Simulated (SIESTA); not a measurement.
SIESTA run on a sheet of TiSe₂ (3 atoms in the cell): self-consistent single point.

Method of the run: GGA WC, numerical atomic orbitals TZP, PseudoDojo PBE standard norm-conserving potentials (rewritten from UPF to PSML) run with SIESTA.

```
CELL_PARAMETERS angstrom
      3.61602     0.00000     0.00000
     -1.80801     3.13156     0.00000
      0.00000     0.00000    16.94002
ATOMIC_POSITIONS crystal
  Ti 0.00000 0.00000 0.50000
  Se 0.33333 0.66667 0.58678
  Se 0.66667 0.33333 0.41322
```

Reference input (self-consistent single point, DFT, GGA PBE, numerical atomic orbitals TZP, PseudoDojo PBE standard norm-conserving potentials (rewritten from UPF to PSML)): XC.functional = GGA; XC.authors = PBE; potentials = PseudoDojo PBE standard; PAO.BasisSize = TZP; PAO.EnergyShift = 0.005 Ry; MeshCutoff = 300 Ry; kgrid.MonkhorstPack = 7 7 1; OccupationFunction = FD; ElectronicTemperature = 0.05 eV; MaxSCFIterations = 150; SCF.Mixer.Method = Pulay; SCF.Mixer.Weight = 0.2. This run's input differs from it in these lines:

```diff
@@ -24,3 +24,3 @@
 XC.functional                GGA
-XC.authors                   PBE
+XC.authors                   WC
 PAO.BasisSize                TZP
```

The program printed (abridged):

```
        iscf     Eharris(eV)        E_KS(eV)     FreeEng(eV)     dDmax    Ef(eV) dHmax(eV)
   scf:    1    -8190.843658    -8202.762631    -8202.762641  1.791117 -4.532237 14.525791
   scf:    2    -8202.927044    -8206.364121    -8206.374339  0.217181 -5.669455  4.944188
   scf:    3    -8206.925930    -8207.011346    -8207.021369  0.089763 -5.196592  1.083906
   scf:    4    -8206.723155    -8206.963039    -8206.972531  0.048500 -5.343900  2.064272
   scf:    5    -8202.364864    -8205.664188    -8205.665307  0.117711 -4.831700  7.976486
   [... 3 lines left out ...]
   scf:    9    -8207.066774    -8207.067784    -8207.077562  0.003737 -5.182487  0.084884
   scf:   10    -8207.068026    -8207.067948    -8207.077711  0.000708 -5.187561  0.016970
   scf:   11    -8207.067965    -8207.067959    -8207.077718  0.000185 -5.188685  0.000170
   scf:   12    -8207.067960    -8207.067960    -8207.077718  0.000010 -5.188668  0.000249
SCF Convergence by DM+H criterion
max |DM_out - DM_in|         :     0.0000096665
max |H_out - H_in|      (eV) :     0.0002489169
SCF cycle converged after 12 iterations

Using DM_out to compute the final energy and forces

siesta: E_KS(eV) =            -8207.0680

siesta: E_KS - E_eggbox =     -8207.0680

siesta: Atomic forces (eV/Ang):
     1    0.000000   -0.000000    0.000000
     2   -0.000091    0.000052    0.312336
     3    0.000091   -0.000052   -0.312336
   Tot   -0.000000   -0.000000    0.000000
   Max    0.312336
   Res    0.147237    sqrt( Sum f_i^2 / 3N )
   Max    0.312336    constrained

Stress tensor Voigt[x,y,z,yz,xz,xy] (kbar):       12.05       12.18       -7.89       -0.00        0.00        0.12
(Free)E + p*V (eV/cell)    -8207.7300
Target enthalpy (eV/cell)    -8207.0777

   [... lines left out ...]
siesta: FreeEng =     -8207.077718
siesta: Cell volume =        191.825179 Ang**3
siesta:          -5.44784977         -8.00501261  kBar
   [... lines left out ...]

              2.000   0.030   0.020   0.016   0.020   0.030

mulliken: Qtot =       44.000

Mulliken Atomic Populations:
Atom #   charge [q] valence [e]  Species
     1    -0.091764   12.091764  Ti
     2     0.045882   15.954118  Se
     3     0.045882   15.954118  Se
 Total    -0.000000

siesta: Electric dipole (a.u.)  =    0.000000    0.000000    0.000000
siesta: Electric dipole (Debye) =    0.000000    0.000000    0.000000
```

The run converged in 12 iterations. Against the reference run the largest force goes from 0.631 to 0.312 eV/Å. The full log also holds: “xc_check: WARNING: Pseudopotential generated with GGA PBE functional”.

The starting cell was generated: these elements placed on a structure prototype, without a prior relaxation; it need not be a known phase or ordering of this composition. Spin polarisation is off, so a magnetic state, if there is one, cannot be reached. Values carry the incompleteness of an atom-centred basis.
